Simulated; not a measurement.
Cell and atoms of liquid or glassy (it is in mid-quench) silicon oxynitride (Si45O18N48): The frame is taken from the quench, at a set temperature of 2392 K (mean kinetic temperature of the ramp that ends there 2417 K), run with the CHGNet potential and a short-range wall. O and N atoms were pushed apart under 1.9 Å during the dynamics, to hinder bonds among them. The volume is set by the preparation, not predicted. It is a model cell: composition and starting density were chosen by hand, and all elements were melted together. Levels lie close to the Fermi energy in this frame, and no moments were tried. The stretch lasted under a few ps.

```xyz
111
Lattice="11.4474 0.0000 0.0000 0.0000 11.4474 0.0000 0.0000 0.0000 11.4474" Properties=species:S:1:pos:R:3 pbc="T T T"
Si    10.5312     5.0911     8.2583
Si     6.7371     9.5032     8.7877
Si     1.7291     8.7141     8.1131
Si     4.1243     5.7667     0.5239
Si     5.8887     0.2534     3.9782
Si    10.7459     6.4034    11.1553
Si     3.9839     0.9240     1.7594
Si     8.1564     5.1699     9.9949
Si     0.6124     0.2010     7.0674
Si     2.9168     9.6205    11.2508
Si     8.2534     9.8716     2.0190
Si     5.3644    10.8361     1.6259
Si     3.1244     3.7503     2.4736
Si     4.6253     7.1190     6.7451
Si     6.2382     4.4638     7.0865
Si     7.2486     0.2547     8.4732
Si     2.3889     2.4215     8.7919
Si     7.9849     3.1992     0.8194
Si     3.8012     6.3007     4.3084
Si     8.4887     2.9268     8.9815
Si     0.7700    10.1873     9.8314
Si     8.8145     7.2373     0.6321
Si     6.4363     7.9900    11.3910
Si     3.4288     5.0368     8.3562
Si     2.0102     6.9190    10.3483
Si     4.4274     8.6342     8.9473
Si     1.3883     1.1299     0.1079
Si     9.6499     0.7678     0.7037
Si     1.5165     6.4792     6.4679
Si     7.5501     9.2792     5.1208
Si     8.7885     5.8806     5.5948
Si     6.6875     6.5611     4.7016
Si     7.0139     2.1133     5.6421
Si     9.3811     3.1439     3.8767
Si     8.8582     5.4169     2.6511
Si     4.7241     9.7130     5.8183
Si    10.1361     2.2604     6.5688
Si     4.5682     0.1922     9.9497
Si     9.5585     9.7414    11.0135
Si     8.9866    11.1499     6.7931
Si     3.6123     7.7929     1.6473
Si     0.7016     2.5722     4.3461
Si     2.7776    11.2861     4.5908
Si     6.6366     5.5135     1.1769
Si     3.7349     3.7552    11.3922
O      0.9308     8.0918     6.6534
O      0.5045     5.7365     7.4759
O      6.4299     1.8994     4.1683
O      3.7780     1.2113     8.7273
O      0.7402     5.8701    10.6925
O      3.2423     7.2657     3.3191
O      9.4888     5.6680     7.1056
O      8.2296     9.0729     3.4919
O      7.3750     1.7087     9.2646
O      9.2001     9.7213     5.9905
O     11.1841     3.1603     5.7617
O     10.6108    10.6088    10.1348
O      1.4230     1.6339     7.7652
O     10.9601     2.1439     3.1508
O      5.5548     2.9446     6.6029
O      3.9005     4.7405     3.5941
O      2.3469     0.5689     1.3410
O      8.3457     1.6707     1.2771
N     11.0409    10.8397     3.2674
N      1.6307    10.6352    11.2960
N      8.8308     2.3450     5.3832
N      3.9869     9.4399     1.5146
N      8.6165     3.7220     2.4265
N      0.0273     9.7480     3.2293
N      7.3716     0.6307     6.4111
N      9.9956     5.6439     9.8505
N      1.4763    10.5064     8.1211
N      5.0841     8.8235     7.1311
N      2.8061     4.9924     1.2569
N      8.5768     3.6778    10.7125
N      9.5296     5.0101     4.3115
N      7.4039     4.1732     8.7464
N      5.0652     7.2068     5.0094
N      4.8147     5.3217     7.3991
N      6.8709    10.7977     2.5968
N      3.2205     7.7087     8.2831
N      8.3513    10.4018     8.4783
N     10.3122     8.0865     0.2914
N      1.6042     1.0628     5.0950
N      9.9111     5.8443     1.1899
N      4.9157     0.5022     0.4218
N      7.3256     6.3141     2.6935
N     10.4394     0.5665     6.8717
N      5.3948     6.8818     1.1311
N      3.9335     2.7458     1.4480
N      3.8303    10.0539     9.8696
N     11.0387     1.2930     0.1649
N     10.0025     3.2412     8.1582
N      3.4498    10.5712     6.0355
N      3.1032     6.3935     5.9436
N      5.9730    10.9252     9.2840
N      7.7508     8.4329     0.8447
N      6.0836    10.3077     4.9857
N      8.0176     7.4200     5.6473
N      2.2581     4.0175     8.5237
N      6.0118     8.2841     9.8383
N      1.8256     3.3586     3.5518
N      1.0264     8.4556     9.6085
N      9.3136    10.5213     0.9834
N      7.7072     6.5726    11.0246
N      3.1116     7.6491    11.2226
N      6.4003     3.7721     0.5984
N      2.0987     2.4118    10.6668
N      6.9194     4.9838     5.6621
N      4.1258     5.1017    10.0894
N      4.3882     0.0018     3.1263
```

Level of theory: PBE, scalar-relativistic without spin-orbit coupling (plane waves to 420 eV, PAW). Sampling: the zone centre alone; Fermi-Dirac width 0.1 eV; no spin polarisation. One k-point is coarse where levels lie close to the Fermi energy, as here: forces can move by some tenths of an eV/Å on a denser mesh.

### Question
What static pressure (without the ions' kinetic part) does the frame have on this sampling and cutoff?

### Answer
-2.18 GPa

### Question
Give the DFT forces beside those of the CHGNet potential, and the mean absolute difference of the components.

### Answer

```json
[
 {"atom": "Si1", "Fx": "-0.96", "Fy": "-0.29", "Fz": "-1.10", "Fx CHGNet": "-0.47", "Fy CHGNet": "0.19", "Fz CHGNet": "-1.22"},
 {"atom": "Si2", "Fx": "2.81", "Fy": "-1.77", "Fz": "-0.04", "Fx CHGNet": "0.57", "Fy CHGNet": "-1.23", "Fz CHGNet": "-0.39"},
 {"atom": "Si3", "Fx": "-0.75", "Fy": "0.11", "Fz": "-3.62", "Fx CHGNet": "-0.54", "Fy CHGNet": "0.01", "Fz CHGNet": "-2.92"},
 {"atom": "Si4", "Fx": "0.52", "Fy": "1.85", "Fz": "-3.01", "Fx CHGNet": "-0.18", "Fy CHGNet": "1.34", "Fz CHGNet": "-1.99"},
 {"atom": "Si5", "Fx": "2.90", "Fy": "-0.16", "Fz": "-2.44", "Fx CHGNet": "2.40", "Fy CHGNet": "-0.39", "Fz CHGNet": "-1.23"},
 {"atom": "Si6", "Fx": "-0.22", "Fy": "0.07", "Fz": "1.39", "Fx CHGNet": "-0.98", "Fy CHGNet": "0.13", "Fz CHGNet": "1.56"},
 {"atom": "Si7", "Fx": "-8.14", "Fy": "8.49", "Fz": "-2.51", "Fx CHGNet": "-5.30", "Fy CHGNet": "4.73", "Fz CHGNet": "-2.37"},
 {"atom": "Si8", "Fx": "1.56", "Fy": "-0.41", "Fz": "0.25", "Fx CHGNet": "1.00", "Fy CHGNet": "0.14", "Fz CHGNet": "0.37"},
 {"atom": "Si9", "Fx": "6.20", "Fy": "2.83", "Fz": "0.43", "Fx CHGNet": "5.35", "Fy CHGNet": "2.57", "Fz CHGNet": "0.24"},
 {"atom": "Si10", "Fx": "2.75", "Fy": "-1.32", "Fz": "1.73", "Fx CHGNet": "2.79", "Fy CHGNet": "-1.63", "Fz CHGNet": "1.98"},
 {"atom": "Si11", "Fx": "-5.19", "Fy": "-2.79", "Fz": "2.98", "Fx CHGNet": "-4.12", "Fy CHGNet": "-2.49", "Fz CHGNet": "3.06"},
 {"atom": "Si12", "Fx": "3.32", "Fy": "-6.55", "Fz": "0.16", "Fx CHGNet": "0.98", "Fy CHGNet": "-4.00", "Fz CHGNet": "0.37"},
 {"atom": "Si13", "Fx": "-3.37", "Fy": "2.04", "Fz": "4.58", "Fx CHGNet": "-2.95", "Fy CHGNet": "2.28", "Fz CHGNet": "3.81"},
 {"atom": "Si14", "Fx": "-2.64", "Fy": "-2.20", "Fz": "0.00", "Fx CHGNet": "-1.81", "Fy CHGNet": "-1.29", "Fz CHGNet": "-0.05"},
 {"atom": "Si15", "Fx": "0.19", "Fy": "-2.61", "Fz": "1.81", "Fx CHGNet": "0.08", "Fy CHGNet": "-2.77", "Fz CHGNet": "1.91"},
 {"atom": "Si16", "Fx": "-0.30", "Fy": "3.95", "Fz": "-1.38", "Fx CHGNet": "-0.90", "Fy CHGNet": "2.79", "Fz CHGNet": "-0.81"},
 {"atom": "Si17", "Fx": "0.06", "Fy": "-3.15", "Fz": "2.58", "Fx CHGNet": "0.57", "Fy CHGNet": "-3.47", "Fz CHGNet": "2.45"},
 {"atom": "Si18", "Fx": "1.26", "Fy": "0.73", "Fz": "0.44", "Fx CHGNet": "0.41", "Fy CHGNet": "-0.06", "Fz CHGNet": "0.49"},
 {"atom": "Si19", "Fx": "0.19", "Fy": "-6.81", "Fz": "2.83", "Fx CHGNet": "1.20", "Fy CHGNet": "-5.93", "Fz CHGNet": "3.24"},
 {"atom": "Si20", "Fx": "0.59", "Fy": "1.23", "Fz": "3.56", "Fx CHGNet": "0.18", "Fy CHGNet": "0.73", "Fz CHGNet": "2.86"},
 {"atom": "Si21", "Fx": "-0.74", "Fy": "-0.37", "Fz": "0.45", "Fx CHGNet": "-0.30", "Fy CHGNet": "0.01", "Fz CHGNet": "0.26"},
 {"atom": "Si22", "Fx": "4.38", "Fy": "-0.97", "Fz": "1.94", "Fx CHGNet": "3.69", "Fy CHGNet": "-2.10", "Fz CHGNet": "1.01"},
 {"atom": "Si23", "Fx": "-0.10", "Fy": "-2.69", "Fz": "1.30", "Fx CHGNet": "-0.08", "Fy CHGNet": "-2.26", "Fz CHGNet": "0.69"},
 {"atom": "Si24", "Fx": "2.29", "Fy": "1.46", "Fz": "2.80", "Fx CHGNet": "3.45", "Fy CHGNet": "1.25", "Fz CHGNet": "2.58"},
 {"atom": "Si25", "Fx": "-4.91", "Fy": "-1.41", "Fz": "-4.55", "Fx CHGNet": "-4.24", "Fy CHGNet": "-0.78", "Fz CHGNet": "-2.99"},
 {"atom": "Si26", "Fx": "0.63", "Fy": "2.52", "Fz": "1.14", "Fx CHGNet": "1.37", "Fy CHGNet": "1.91", "Fz CHGNet": "0.77"},
 {"atom": "Si27", "Fx": "-1.88", "Fy": "-0.94", "Fz": "0.87", "Fx CHGNet": "-2.17", "Fy CHGNet": "-0.47", "Fz CHGNet": "0.34"},
 {"atom": "Si28", "Fx": "-0.30", "Fy": "1.47", "Fz": "1.86", "Fx CHGNet": "-1.45", "Fy CHGNet": "0.59", "Fz CHGNet": "1.39"},
 {"atom": "Si29", "Fx": "-1.79", "Fy": "2.09", "Fz": "0.38", "Fx CHGNet": "-1.29", "Fy CHGNet": "1.70", "Fz CHGNet": "0.20"},
 {"atom": "Si30", "Fx": "5.75", "Fy": "-1.83", "Fz": "-1.25", "Fx CHGNet": "4.09", "Fy CHGNet": "-1.57", "Fz CHGNet": "-1.35"},
 {"atom": "Si31", "Fx": "0.63", "Fy": "-2.34", "Fz": "2.93", "Fx CHGNet": "-0.45", "Fy CHGNet": "-1.42", "Fz CHGNet": "2.44"},
 {"atom": "Si32", "Fx": "0.44", "Fy": "-1.65", "Fz": "0.22", "Fx CHGNet": "0.60", "Fy CHGNet": "-1.16", "Fz CHGNet": "0.31"},
 {"atom": "Si33", "Fx": "0.84", "Fy": "1.87", "Fz": "2.96", "Fx CHGNet": "-0.26", "Fy CHGNet": "1.59", "Fz CHGNet": "2.59"},
 {"atom": "Si34", "Fx": "2.28", "Fy": "0.74", "Fz": "-0.82", "Fx CHGNet": "1.71", "Fy CHGNet": "0.24", "Fz CHGNet": "-0.80"},
 {"atom": "Si35", "Fx": "2.41", "Fy": "-1.32", "Fz": "0.71", "Fx CHGNet": "1.16", "Fy CHGNet": "-0.71", "Fz CHGNet": "0.34"},
 {"atom": "Si36", "Fx": "2.15", "Fy": "-0.08", "Fz": "-1.15", "Fx CHGNet": "2.00", "Fy CHGNet": "-0.22", "Fz CHGNet": "-1.32"},
 {"atom": "Si37", "Fx": "-0.73", "Fy": "2.71", "Fz": "1.37", "Fx CHGNet": "-0.66", "Fy CHGNet": "1.57", "Fz CHGNet": "1.19"},
 {"atom": "Si38", "Fx": "-1.77", "Fy": "0.66", "Fz": "-1.12", "Fx CHGNet": "-1.15", "Fy CHGNet": "0.89", "Fz CHGNet": "-0.86"},
 {"atom": "Si39", "Fx": "0.99", "Fy": "-4.80", "Fz": "-2.71", "Fx CHGNet": "1.48", "Fy CHGNet": "-3.44", "Fz CHGNet": "-0.90"},
 {"atom": "Si40", "Fx": "-2.32", "Fy": "-2.33", "Fz": "0.08", "Fx CHGNet": "-2.11", "Fy CHGNet": "-1.88", "Fz CHGNet": "-0.51"},
 {"atom": "Si41", "Fx": "0.60", "Fy": "0.54", "Fz": "2.00", "Fx CHGNet": "0.79", "Fy CHGNet": "-0.41", "Fz CHGNet": "0.96"},
 {"atom": "Si42", "Fx": "-0.70", "Fy": "-2.90", "Fz": "0.16", "Fx CHGNet": "-0.48", "Fy CHGNet": "-2.35", "Fz CHGNet": "0.68"},
 {"atom": "Si43", "Fx": "-2.43", "Fy": "0.76", "Fz": "1.95", "Fx CHGNet": "-1.23", "Fy CHGNet": "0.91", "Fz CHGNet": "2.00"},
 {"atom": "Si44", "Fx": "-0.75", "Fy": "-1.81", "Fz": "0.97", "Fx CHGNet": "-0.50", "Fy CHGNet": "-1.21", "Fz CHGNet": "0.02"},
 {"atom": "Si45", "Fx": "-2.77", "Fy": "-4.24", "Fz": "-0.80", "Fx CHGNet": "-2.53", "Fy CHGNet": "-1.87", "Fz CHGNet": "-1.23"},
 {"atom": "O46", "Fx": "2.19", "Fy": "-0.75", "Fz": "1.45", "Fx CHGNet": "1.81", "Fy CHGNet": "-0.47", "Fz CHGNet": "1.26"},
 {"atom": "O47", "Fx": "-0.69", "Fy": "-1.32", "Fz": "0.95", "Fx CHGNet": "-0.92", "Fy CHGNet": "-1.42", "Fz CHGNet": "1.23"},
 {"atom": "O48", "Fx": "-1.87", "Fy": "-3.06", "Fz": "-1.42", "Fx CHGNet": "-1.46", "Fy CHGNet": "-2.47", "Fz CHGNet": "-1.28"},
 {"atom": "O49", "Fx": "1.01", "Fy": "0.05", "Fz": "2.79", "Fx CHGNet": "0.43", "Fy CHGNet": "0.53", "Fz CHGNet": "2.56"},
 {"atom": "O50", "Fx": "3.51", "Fy": "1.19", "Fz": "0.86", "Fx CHGNet": "3.48", "Fy CHGNet": "1.46", "Fz CHGNet": "0.64"},
 {"atom": "O51", "Fx": "-2.42", "Fy": "4.99", "Fz": "-6.86", "Fx CHGNet": "-2.61", "Fy CHGNet": "4.54", "Fz CHGNet": "-6.89"},
 {"atom": "O52", "Fx": "-0.58", "Fy": "0.44", "Fz": "-1.23", "Fx CHGNet": "-0.57", "Fy CHGNet": "0.26", "Fz CHGNet": "-1.15"},
 {"atom": "O53", "Fx": "0.86", "Fy": "0.21", "Fz": "1.29", "Fx CHGNet": "0.91", "Fy CHGNet": "-0.04", "Fz CHGNet": "0.98"},
 {"atom": "O54", "Fx": "1.55", "Fy": "-1.46", "Fz": "-1.16", "Fx CHGNet": "1.39", "Fy CHGNet": "-1.88", "Fz CHGNet": "-1.27"},
 {"atom": "O55", "Fx": "-3.06", "Fy": "1.43", "Fz": "-1.44", "Fx CHGNet": "-2.69", "Fy CHGNet": "1.50", "Fz CHGNet": "-0.95"},
 {"atom": "O56", "Fx": "2.84", "Fy": "-0.59", "Fz": "-2.33", "Fx CHGNet": "2.39", "Fy CHGNet": "-0.62", "Fz CHGNet": "-1.97"},
 {"atom": "O57", "Fx": "1.69", "Fy": "-0.48", "Fz": "-1.51", "Fx CHGNet": "1.08", "Fy CHGNet": "-0.90", "Fz CHGNet": "-1.08"},
 {"atom": "O58", "Fx": "-2.44", "Fy": "-1.85", "Fz": "-0.71", "Fx CHGNet": "-2.13", "Fy CHGNet": "-1.61", "Fz CHGNet": "-0.45"},
 {"atom": "O59", "Fx": "-2.66", "Fy": "2.37", "Fz": "3.60", "Fx CHGNet": "-2.13", "Fy CHGNet": "1.87", "Fz CHGNet": "3.10"},
 {"atom": "O60", "Fx": "4.26", "Fy": "-0.60", "Fz": "-0.61", "Fx CHGNet": "4.03", "Fy CHGNet": "-0.43", "Fz CHGNet": "-0.60"},
 {"atom": "O61", "Fx": "1.92", "Fy": "2.86", "Fz": "1.71", "Fx CHGNet": "1.69", "Fy CHGNet": "2.01", "Fz CHGNet": "1.45"},
 {"atom": "O62", "Fx": "2.07", "Fy": "2.16", "Fz": "3.30", "Fx CHGNet": "1.72", "Fy CHGNet": "1.79", "Fz CHGNet": "2.75"},
 {"atom": "O63", "Fx": "1.36", "Fy": "-3.44", "Fz": "-2.07", "Fx CHGNet": "1.09", "Fy CHGNet": "-2.68", "Fz CHGNet": "-1.72"},
 {"atom": "N64", "Fx": "2.73", "Fy": "-7.54", "Fz": "-0.15", "Fx CHGNet": "2.72", "Fy CHGNet": "-6.90", "Fz CHGNet": "-0.11"},
 {"atom": "N65", "Fx": "-2.93", "Fy": "0.43", "Fz": "-3.03", "Fx CHGNet": "-2.99", "Fy CHGNet": "0.85", "Fz CHGNet": "-2.88"},
 {"atom": "N66", "Fx": "-1.68", "Fy": "1.21", "Fz": "-1.16", "Fx CHGNet": "-1.05", "Fy CHGNet": "1.23", "Fz CHGNet": "-0.78"},
 {"atom": "N67", "Fx": "0.27", "Fy": "0.70", "Fz": "-2.59", "Fx CHGNet": "0.29", "Fy CHGNet": "0.94", "Fz CHGNet": "-2.19"},
 {"atom": "N68", "Fx": "-0.47", "Fy": "-0.05", "Fz": "-0.51", "Fx CHGNet": "-0.25", "Fy CHGNet": "0.49", "Fz CHGNet": "-0.10"},
 {"atom": "N69", "Fx": "-2.58", "Fy": "7.07", "Fz": "0.32", "Fx CHGNet": "-2.72", "Fy CHGNet": "6.77", "Fz CHGNet": "0.26"},
 {"atom": "N70", "Fx": "1.61", "Fy": "-2.20", "Fz": "5.01", "Fx CHGNet": "1.90", "Fy CHGNet": "-2.34", "Fz CHGNet": "4.58"},
 {"atom": "N71", "Fx": "-1.99", "Fy": "-0.17", "Fz": "-3.63", "Fx CHGNet": "-1.72", "Fy CHGNet": "-0.21", "Fz CHGNet": "-3.43"},
 {"atom": "N72", "Fx": "-2.43", "Fy": "-1.21", "Fz": "0.55", "Fx CHGNet": "-2.28", "Fy CHGNet": "-1.00", "Fz CHGNet": "0.68"},
 {"atom": "N73", "Fx": "2.01", "Fy": "-3.01", "Fz": "4.23", "Fx CHGNet": "1.89", "Fy CHGNet": "-2.24", "Fz CHGNet": "3.49"},
 {"atom": "N74", "Fx": "0.94", "Fy": "-0.01", "Fz": "-2.15", "Fx CHGNet": "0.86", "Fy CHGNet": "-0.49", "Fz CHGNet": "-1.95"},
 {"atom": "N75", "Fx": "1.09", "Fy": "-2.24", "Fz": "0.71", "Fx CHGNet": "1.23", "Fy CHGNet": "-1.91", "Fz CHGNet": "0.32"},
 {"atom": "N76", "Fx": "-0.28", "Fy": "0.93", "Fz": "-1.12", "Fx CHGNet": "-0.41", "Fy CHGNet": "0.48", "Fz CHGNet": "-1.27"},
 {"atom": "N77", "Fx": "-3.27", "Fy": "4.16", "Fz": "-3.83", "Fx CHGNet": "-2.95", "Fy CHGNet": "3.97", "Fz CHGNet": "-3.83"},
 {"atom": "N78", "Fx": "4.15", "Fy": "0.00", "Fz": "-0.23", "Fx CHGNet": "3.52", "Fy CHGNet": "-0.19", "Fz CHGNet": "0.09"},
 {"atom": "N79", "Fx": "0.52", "Fy": "3.48", "Fz": "0.21", "Fx CHGNet": "-0.09", "Fy CHGNet": "2.29", "Fz CHGNet": "0.85"},
 {"atom": "N80", "Fx": "-2.64", "Fy": "1.97", "Fz": "-2.41", "Fx CHGNet": "-2.53", "Fy CHGNet": "1.95", "Fz CHGNet": "-2.37"},
 {"atom": "N81", "Fx": "-0.97", "Fy": "-0.66", "Fz": "-0.29", "Fx CHGNet": "-0.88", "Fy CHGNet": "-1.05", "Fz CHGNet": "-0.19"},
 {"atom": "N82", "Fx": "-0.33", "Fy": "0.79", "Fz": "-1.42", "Fx CHGNet": "-0.35", "Fy CHGNet": "0.36", "Fz CHGNet": "-0.75"},
 {"atom": "N83", "Fx": "-0.77", "Fy": "0.42", "Fz": "-2.53", "Fx CHGNet": "-0.22", "Fy CHGNet": "1.08", "Fz CHGNet": "-2.50"},
 {"atom": "N84", "Fx": "-0.88", "Fy": "-1.12", "Fz": "0.53", "Fx CHGNet": "-0.89", "Fy CHGNet": "-1.03", "Fz CHGNet": "-0.20"},
 {"atom": "N85", "Fx": "-2.75", "Fy": "1.01", "Fz": "1.43", "Fx CHGNet": "-1.72", "Fy CHGNet": "1.34", "Fz CHGNet": "1.14"},
 {"atom": "N86", "Fx": "0.87", "Fy": "-1.62", "Fz": "-2.33", "Fx CHGNet": "0.99", "Fy CHGNet": "-1.08", "Fz CHGNet": "-2.21"},
 {"atom": "N87", "Fx": "0.68", "Fy": "-1.50", "Fz": "0.66", "Fx CHGNet": "0.68", "Fy CHGNet": "-1.57", "Fz CHGNet": "0.95"},
 {"atom": "N88", "Fx": "-0.80", "Fy": "0.61", "Fz": "0.25", "Fx CHGNet": "-0.84", "Fy CHGNet": "0.64", "Fz CHGNet": "0.33"},
 {"atom": "N89", "Fx": "-1.36", "Fy": "-0.06", "Fz": "-1.90", "Fx CHGNet": "-1.07", "Fy CHGNet": "0.17", "Fz CHGNet": "-1.31"},
 {"atom": "N90", "Fx": "0.83", "Fy": "-2.52", "Fz": "0.42", "Fx CHGNet": "0.99", "Fy CHGNet": "-2.23", "Fz CHGNet": "0.33"},
 {"atom": "N91", "Fx": "-0.59", "Fy": "-1.74", "Fz": "0.09", "Fx CHGNet": "-0.50", "Fy CHGNet": "-1.40", "Fz CHGNet": "-0.01"},
 {"atom": "N92", "Fx": "3.05", "Fy": "0.47", "Fz": "0.11", "Fx CHGNet": "4.14", "Fy CHGNet": "0.37", "Fz CHGNet": "-0.18"},
 {"atom": "N93", "Fx": "-0.11", "Fy": "-1.38", "Fz": "-1.41", "Fx CHGNet": "0.10", "Fy CHGNet": "-0.92", "Fz CHGNet": "-0.98"},
 {"atom": "N94", "Fx": "-3.26", "Fy": "2.43", "Fz": "-1.89", "Fx CHGNet": "-2.99", "Fy CHGNet": "2.25", "Fz CHGNet": "-2.22"},
 {"atom": "N95", "Fx": "-1.72", "Fy": "-0.13", "Fz": "-0.91", "Fx CHGNet": "-1.85", "Fy CHGNet": "-0.12", "Fz CHGNet": "-0.75"},
 {"atom": "N96", "Fx": "0.96", "Fy": "1.96", "Fz": "-0.94", "Fx CHGNet": "0.84", "Fy CHGNet": "1.92", "Fz CHGNet": "-0.93"},
 {"atom": "N97", "Fx": "-1.11", "Fy": "6.68", "Fz": "3.99", "Fx CHGNet": "-1.27", "Fy CHGNet": "5.92", "Fz CHGNet": "3.21"},
 {"atom": "N98", "Fx": "0.51", "Fy": "-1.65", "Fz": "1.10", "Fx CHGNet": "0.51", "Fy CHGNet": "-1.03", "Fz CHGNet": "0.84"},
 {"atom": "N99", "Fx": "-3.30", "Fy": "1.28", "Fz": "-2.74", "Fx CHGNet": "-2.42", "Fy CHGNet": "1.08", "Fz CHGNet": "-2.21"},
 {"atom": "N100", "Fx": "-0.77", "Fy": "-0.86", "Fz": "-1.45", "Fx CHGNet": "-0.97", "Fy CHGNet": "-0.63", "Fz CHGNet": "-1.37"},
 {"atom": "N101", "Fx": "-2.20", "Fy": "0.66", "Fz": "-3.44", "Fx CHGNet": "-1.27", "Fy CHGNet": "0.64", "Fz CHGNet": "-2.32"},
 {"atom": "N102", "Fx": "2.57", "Fy": "1.11", "Fz": "-2.08", "Fx CHGNet": "2.11", "Fy CHGNet": "0.63", "Fz CHGNet": "-1.99"},
 {"atom": "N103", "Fx": "0.66", "Fy": "-1.53", "Fz": "1.23", "Fx CHGNet": "0.25", "Fy CHGNet": "-1.28", "Fz CHGNet": "1.20"},
 {"atom": "N104", "Fx": "1.00", "Fy": "4.06", "Fz": "1.29", "Fx CHGNet": "0.95", "Fy CHGNet": "3.03", "Fz CHGNet": "0.21"},
 {"atom": "N105", "Fx": "-3.64", "Fy": "-3.46", "Fz": "-1.44", "Fx CHGNet": "-2.63", "Fy CHGNet": "-3.15", "Fz CHGNet": "-1.32"},
 {"atom": "N106", "Fx": "2.14", "Fy": "2.78", "Fz": "4.35", "Fx CHGNet": "1.97", "Fy CHGNet": "2.30", "Fz CHGNet": "3.71"},
 {"atom": "N107", "Fx": "-0.58", "Fy": "4.60", "Fz": "1.76", "Fx CHGNet": "-0.49", "Fy CHGNet": "3.86", "Fz CHGNet": "1.68"},
 {"atom": "N108", "Fx": "1.86", "Fy": "0.47", "Fz": "-1.65", "Fx CHGNet": "1.52", "Fy CHGNet": "0.34", "Fz CHGNet": "-1.19"},
 {"atom": "N109", "Fx": "2.85", "Fy": "3.04", "Fz": "-2.37", "Fx CHGNet": "2.65", "Fy CHGNet": "2.72", "Fz CHGNet": "-2.22"},
 {"atom": "N110", "Fx": "-1.04", "Fy": "-0.11", "Fz": "4.15", "Fx CHGNet": "-0.36", "Fy CHGNet": "-0.19", "Fz CHGNet": "2.75"},
 {"atom": "N111", "Fx": "0.61", "Fy": "1.90", "Fz": "0.28", "Fx CHGNet": "0.36", "Fy CHGNet": "1.36", "Fz CHGNet": "1.36"}
]
```
(forces in eV/Å)
Mean absolute difference 0.442 eV/Å against an r.m.s. DFT component of 2.35 eV/Å.
